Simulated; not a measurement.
Electronic density of states of amorphous Ti36O72, density 3.74 g/cm³, on a 2×2×2 Γ-centred mesh with a Gaussian width of 0.1 eV; energies count from the Fermi level, whose place inside the gap is arbitrary. Cell and mesh are small, so fine structure isn't converged. Computed with PBE, scalar-relativistic without spin-orbit coupling (plane waves to 420 eV, PAW). Sampling: a 2×2×2 Γ-centred mesh; Fermi-Dirac width 0.02 eV; no spin polarisation. At PBE the levels at both edges of the gap are localised (band-tail or defect states), and the nearest spread-out levels lie 2.8 eV apart at the zone centre.

Preparation: random packing, a CHGNet melt and quench, and a DFT relaxation. O atoms were pushed apart under 1.9 Å during the dynamics, to hinder bonds among them. The hot cell started wider than the set density and was brought back towards it in steps. It is the lowest in DFT energy of 4 quenches. It is a model cell: composition and starting density were chosen by hand, and all elements were melted together. No dispersion term was used. A short ab initio anneal came between quench and relaxation. Its density started from a set value of 3.74 and ended at 3.74 g/cm³. The quench (nominally 99 K/ps over its main leg) was far faster than any real one, so the model tends to hold more defects than a real film. Values belong to this one cell and scatter from quench to quench. The volume was held where the preparation left it and the shape relaxed, at a PBE pressure of 2.3 GPa. Stress components on the final sampling reach 2.3 GPa.

(E - EF (eV), states/(eV atom)): (-12.00, 0.00); (-11.90, 0.00); (-11.80, 0.00); (-11.70, 0.00); (-11.60, 0.00); (-11.50, 0.00); (-11.40, 0.00); (-11.30, 0.00); (-11.20, 0.00); (-11.10, 0.00); (-11.00, 0.00); (-10.90, 0.00); (-10.80, 0.00); (-10.70, 0.00); (-10.60, 0.00); (-10.50, 0.00); (-10.40, 0.00); (-10.30, 0.00); (-10.20, 0.00); (-10.10, 0.00); (-10.00, 0.00); (-9.90, 0.00); (-9.80, 0.00); (-9.70, 0.00); (-9.60, 0.00); (-9.50, 0.00); (-9.40, 0.00); (-9.30, 0.00); (-9.20, 0.00); (-9.10, 0.00); (-9.00, 0.00); (-8.90, 0.00); (-8.80, 0.00); (-8.70, 0.00); (-8.60, 0.00); (-8.50, 0.00); (-8.40, 0.00); (-8.30, 0.00); (-8.20, 0.00); (-8.10, 0.00); (-8.00, 0.00); (-7.90, 0.00); (-7.80, 0.00); (-7.70, 0.00); (-7.60, 0.00); (-7.50, 0.00); (-7.40, 0.00); (-7.30, 0.00); (-7.20, 0.00); (-7.10, 0.00); (-7.00, 0.00); (-6.90, 0.00); (-6.80, 0.00); (-6.70, 0.00); (-6.60, 0.00); (-6.50, 0.00); (-6.40, 0.01); (-6.30, 0.10); (-6.20, 0.28); (-6.10, 0.36); (-6.00, 0.47); (-5.90, 0.60); (-5.80, 0.67); (-5.70, 0.76); (-5.60, 0.86); (-5.50, 0.91); (-5.40, 0.98); (-5.30, 1.02); (-5.20, 1.02); (-5.10, 1.00); (-5.00, 0.97); (-4.90, 0.99); (-4.80, 0.94); (-4.70, 0.92); (-4.60, 0.92); (-4.50, 0.94); (-4.40, 0.91); (-4.30, 0.82); (-4.20, 0.80); (-4.10, 0.79); (-4.00, 0.77); (-3.90, 0.75); (-3.80, 0.75); (-3.70, 0.75); (-3.60, 0.76); (-3.50, 0.79); (-3.40, 0.83); (-3.30, 0.85); (-3.20, 0.82); (-3.10, 0.83); (-3.00, 0.84); (-2.90, 0.81); (-2.80, 0.86); (-2.70, 0.90); (-2.60, 0.89); (-2.50, 0.92); (-2.40, 0.96); (-2.30, 0.98); (-2.20, 0.97); (-2.10, 0.96); (-2.00, 0.91); (-1.90, 0.86); (-1.80, 0.81); (-1.70, 0.70); (-1.60, 0.58); (-1.50, 0.45); (-1.40, 0.28); (-1.30, 0.20); (-1.20, 0.15); (-1.10, 0.04); (-1.00, 0.00); (-0.90, 0.00); (-0.80, 0.00); (-0.70, 0.00); (-0.60, 0.00); (-0.50, 0.00); (-0.40, 0.00); (-0.30, 0.00); (-0.20, 0.00); (-0.10, 0.00); (0.00, 0.00); (0.10, 0.00); (0.20, 0.00); (0.30, 0.00); (0.40, 0.00); (0.50, 0.00); (0.60, 0.00); (0.70, 0.00); (0.80, 0.00); (0.90, 0.00); (1.00, 0.00); (1.10, 0.04); (1.20, 0.20); (1.30, 0.43); (1.40, 0.58); (1.50, 0.71); (1.60, 0.85); (1.70, 0.97); (1.80, 0.98); (1.90, 0.97); (2.00, 1.01); (2.10, 1.05); (2.20, 1.04)

The gap between localised states on this mesh is 2.38 eV; the broadening fills part of it in the curve.
